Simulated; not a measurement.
Worked example: self-consistent single point of Y2O3 (Ia-3, 40 atoms in the cell) in the unnamed code

Computed with PBEsol, PAW files made with PBE (plane waves; the unnamed code).

This input was run:

Unnamed-code input:
```yaml
crystal:
  lattice:
    - [-5.391073, 5.391073, 5.391073]
    - [5.391073, -5.391073, 5.391073]
    - [5.391073, 5.391073, -5.391073]
  atoms:
    - { symbol: Y, position: [0.500000, 0.500000, 0.500000] }
    - { symbol: Y, position: [0.500000, 0.000000, 0.000000] }
    - { symbol: Y, position: [0.000000, 0.000000, 0.500000] }
    - { symbol: Y, position: [0.000000, 0.500000, 0.000000] }
    - { symbol: Y, position: [0.250000, 0.716500, 0.466500] }
    - { symbol: Y, position: [0.750000, 0.783500, 0.033500] }
    - { symbol: Y, position: [0.466500, 0.250000, 0.716500] }
    - { symbol: Y, position: [0.033500, 0.750000, 0.783500] }
    - { symbol: Y, position: [0.716500, 0.466500, 0.250000] }
    - { symbol: Y, position: [0.783500, 0.033500, 0.750000] }
    - { symbol: Y, position: [0.750000, 0.283500, 0.533500] }
    - { symbol: Y, position: [0.250000, 0.216500, 0.966500] }
    - { symbol: Y, position: [0.533500, 0.750000, 0.283500] }
    - { symbol: Y, position: [0.966500, 0.250000, 0.216500] }
    - { symbol: Y, position: [0.283500, 0.533500, 0.750000] }
    - { symbol: Y, position: [0.216500, 0.966500, 0.250000] }
    - { symbol: O, position: [0.536100, 0.773700, 0.543400] }
    - { symbol: O, position: [0.730300, 0.992700, 0.956600] }
    - { symbol: O, position: [0.769700, 0.726300, 0.262400] }
    - { symbol: O, position: [0.963900, 0.507300, 0.237600] }
    - { symbol: O, position: [0.543400, 0.536100, 0.773700] }
    - { symbol: O, position: [0.956600, 0.730300, 0.992700] }
    - { symbol: O, position: [0.262400, 0.769700, 0.726300] }
    - { symbol: O, position: [0.237600, 0.963900, 0.507300] }
    - { symbol: O, position: [0.773700, 0.543400, 0.536100] }
    - { symbol: O, position: [0.992700, 0.956600, 0.730300] }
    - { symbol: O, position: [0.726300, 0.262400, 0.769700] }
    - { symbol: O, position: [0.507300, 0.237600, 0.963900] }
    - { symbol: O, position: [0.463900, 0.226300, 0.456600] }
    - { symbol: O, position: [0.269700, 0.007300, 0.043400] }
    - { symbol: O, position: [0.230300, 0.273700, 0.737600] }
    - { symbol: O, position: [0.036100, 0.492700, 0.762400] }
    - { symbol: O, position: [0.456600, 0.463900, 0.226300] }
    - { symbol: O, position: [0.043400, 0.269700, 0.007300] }
    - { symbol: O, position: [0.737600, 0.230300, 0.273700] }
    - { symbol: O, position: [0.762400, 0.036100, 0.492700] }
    - { symbol: O, position: [0.226300, 0.456600, 0.463900] }
    - { symbol: O, position: [0.007300, 0.043400, 0.269700] }
    - { symbol: O, position: [0.273700, 0.737600, 0.230300] }
    - { symbol: O, position: [0.492700, 0.762400, 0.036100] }
kpoints:
  mp_grid: { grid: [3, 3, 3] }
hamiltonian:
  xc: pbesol
  pseudopotentials: { paw: { folder: ./paw }, kind: paw }
scf:
  occupations: { method: fermi_dirac, width: 0.1 }
output:
  forces: true
  eigenvalues: true
  stress: true
```

The program printed (abridged):

```
WARN basis.ecutwfc = 420 eV, the default
WARN dft: RAYON_NUM_THREADS=1 ignored (pool sized by the plan → 1); use --threads N
Pseudopotentials: kind: paw
Pseudopotential: Y, paw, valence charge 11
Pseudopotential: O, paw, valence charge 6
Crystal: 40 atoms, lattice volume = 626.737 Å³
Basis set: ecut = 420 eV, 12215 PW (Γ), exchange–correlation on 128×128×128 points (8 copies of the dense FFT grid, shifted against one another)
Bands: 200, of which v1, the nominal top of the filled ones, is band 160 counted from 1 (159 counted from 0)
Symmetry: 24 space group operations
Space group: Ia-3 (ITA 206), of the structure as read, at distance tolerance 8.6e-5 Å
k-points: 4 of 27
PAW frozen core: Y, regenerated for the run's functional, and the local potential with it
PAW frozen core: O, regenerated for the run's functional, and the local potential with it
Initial density: superposition of atomic densities (chi_scale 0.1, normalization cell, long waves kept (reshape's long-wave potential 0.00 eV rms))
Initial wavefunctions: pseudopotential atomic-orbital guess
Eigensolver: davidson
Functional: x = pbesol(κ = 0.804, μ = 0.12345679012345678), c = pbesol(β = 0.046)
SCF iter   1: F=—  HF=-74268.730251 eV  |F-HF|=—  |Δ(HF+E_count)|=         —  Δρ=4.88e-2  dr2=1.55e1  ethr=3.10e-3  ⟨swp⟩=5.2  Hψ=2836  notcnv=0
all-band conjugate gradients solve this SCF's bands
preconditioner: auto → Resta (q_TF=auto, 2.439 Å⁻¹)
SCF iter   2: F=—  HF=-74266.244682 eV  |F-HF|=—  |Δ(HF+E_count)|=    2.49e0  Δρ=2.41e-2  dr2=5.70e0  ethr=3.10e-3  ⟨swp⟩=3.0  Hψ=1290  notcnv=0  defer=103
SCF iter   3: F=—  HF=-74265.849426 eV  |F-HF|=—  |Δ(HF+E_count)|=   3.95e-1  Δρ=2.49e-2  dr2=2.73e0  ethr=1.78e-3  ⟨swp⟩=3.2  Hψ=1184  notcnv=0  defer=103
SCF iter   4: F=—  HF=-74265.287090 eV  |F-HF|=—  |Δ(HF+E_count)|=   5.62e-1  Δρ=3.17e-3  dr2=7.41e-2  ethr=8.52e-4  ⟨swp⟩=2.5  Hψ=1180  notcnv=0  defer=105
SCF iter   5: F=—  HF=-74265.328828 eV  |F-HF|=—  |Δ(HF+E_count)|=   4.17e-2  Δρ=6.88e-4  dr2=2.39e-3  ethr=2.32e-5  ⟨swp⟩=2.0  Hψ=1045  notcnv=0  defer=105
SCF iter   6: F=—  HF=-74265.333070 eV  |F-HF|=—  |Δ(HF+E_count)|=   4.24e-3  Δρ=1.11e-4  dr2=7.85e-5  ethr=7.46e-7  ⟨swp⟩=2.0  Hψ=1280  notcnv=0  defer=105
SCF iter   7: F=—  HF=-74265.334160 eV  |F-HF|=—  |Δ(HF+E_count)|=   1.09e-3  Δρ=1.89e-5  dr2=3.15e-6  ethr=2.45e-8  ⟨swp⟩=2.0  Hψ=1301  notcnv=0  defer=105
SCF iter   8: F=—  HF=-74265.334163 eV  |F-HF|=—  |Δ(HF+E_count)|=   3.45e-6  Δρ=5.36e-6  dr2=2.98e-7  ethr=9.85e-10  ⟨swp⟩=2.0  Hψ=957  notcnv=0  defer=105
SCF iter   9: F=-74265.334164 eV  HF=-74265.334164 eV  |F-HF|=9.91e-9  |Δ(HF+E_count)|=   2.33e-7  Δρ=1.24e-6  dr2=1.03e-8  ethr=3.13e-11  ⟨swp⟩=13.2  Hψ=3937  notcnv=0
SCF 1 converged in 9 iterations: F = -74265.334164 eV  dr2 = 1.03e-8
SCF converged after 9 iterations
Free energy (F): -74265.334164 eV
Harris-Foulkes:  -74265.334164 eV  (|F-HF|=9.91e-9)
Internal energy: -74265.334164 eV  (E = F + TS)
E sigma→0 (E₀):  -74265.334164 eV
Fermi energy:    9.400065 eV
--- Per-component energies (eV) ---
  E_band       = -1749.336360
  E_kinetic    = 9085.363414
  E_local      = -17741.365633  (includes V_loc(G=0)·N_el)
  E_nonlocal   = 1688.890563
  E_hartree    = 6175.737701
  E_xc         = -4556.317812
  E_vxc        = -5486.592651  (∫ρ·V_xc dr)
  E_paw        = -47970.489573  (= ΣΔE_a)
  E_vpaw       = -1647.124237  (= ΣTr[D̂ρ^β])
  E_aug_tail   = 0.018827  (compensation charges beyond the density's cutoff)
  E_ewald      = -20950.398934
  E_core_change = 3.227283  (= ΣΔE_core)
  E_smearing   = -0.000000  (= −TS)
  E_closure    = 0.000000  (closes the sum)
  Σ components = -74265.334164   (vs F -74265.334164, Δ=0.00e0)
--- Forces (eV/Å), atoms counted from 1 ---
  atom   1  Y      0.00000000    -0.00000000    -0.00000000
  atom   2  Y      0.00000000     0.00000000    -0.00000000
  atom   3  Y      0.00000000     0.00000000     0.00000000
  atom   4  Y      0.00000000    -0.00000000    -0.00000000
  atom   5  Y     -0.17666014     0.00000000     0.00000000
  atom   6  Y      0.17666014     0.00000000     0.00000000
   [... 29 lines left out ...]
  atom  36  O     -0.30375269     0.23215307    -0.10211058
  atom  37  O      0.10211058     0.30375269     0.23215307
  atom  38  O     -0.10211058     0.30375269    -0.23215307
  atom  39  O      0.10211058    -0.30375269    -0.23215307
  atom  40  O     -0.10211058    -0.30375269     0.23215307
  max |Σ_I F_I| component: 1.39e-16 eV/Å
--- Stress (GPa, compression-positive) ---
       -8.743584      -0.000000       0.000000
       -0.000000      -8.743584      -0.000000
       -0.000000      -0.000000      -8.743584
  P = ⅓ Tr σ = -8.7436 GPa (-87.436 kbar)
  The stress holds the Pulay correction. Without it, at fixed plane waves, as pw.x and ABINIT print it: P = -9.0270 GPa
--- Band table (eV) ---
  k-point 0: bands = ["-32.4158", "-32.4106", "-32.4106", "-32.4106", "-32.2248", "-32.2053", "-32.2053", "-32.1937", "-32.1937", "-32.1937", "-32.1930", "-32.1930", "-32.1930", "-32.1751", "-32.1751", "-32.1702", "-13.2336", "-13.2336", "-13.2336", [...]
  k-point 1: bands = ["-32.4142", "-32.4116", "-32.4108", "-32.4108", "-32.2208", "-32.2106", "-32.2063", "-32.2031", "-32.1989", "-32.1952", "-32.1881", "-32.1845", "-32.1835", "-32.1777", "-32.1753", "-32.1718", "-13.1797", "-13.1730", "-13.1535", [...]
  k-point 2: bands = ["-32.4122", "-32.4122", "-32.4122", "-32.4106", "-32.2141", "-32.2134", "-32.2134", "-32.2057", "-32.1955", "-32.1955", "-32.1858", "-32.1858", "-32.1807", "-32.1758", "-32.1758", "-32.1745", "-13.1497", "-13.1497", "-13.1020", [...]
  k-point 3: bands = ["-32.4132", "-32.4119", "-32.4119", "-32.4101", "-32.2173", "-32.2110", "-32.2097", "-32.2035", "-32.2018", "-32.1985", "-32.1849", "-32.1834", "-32.1804", "-32.1775", "-32.1751", "-32.1731", "-13.1787", "-13.1463", "-13.1432", [...]
```

The run converged in 9 iterations.

The starting cell was generated: these elements placed on a structure prototype, without a prior relaxation; it need not be a known phase or ordering of this composition. Its lattice was rescaled by a random factor within 2.5 % of one. With a pressure of about -9 GPa the cell is away from its equilibrium volume at this level. The unnamed code's pressure includes its estimate of the finite-basis (Pulay) stress.

Cost on one core of a shared machine: roughly 30 s.
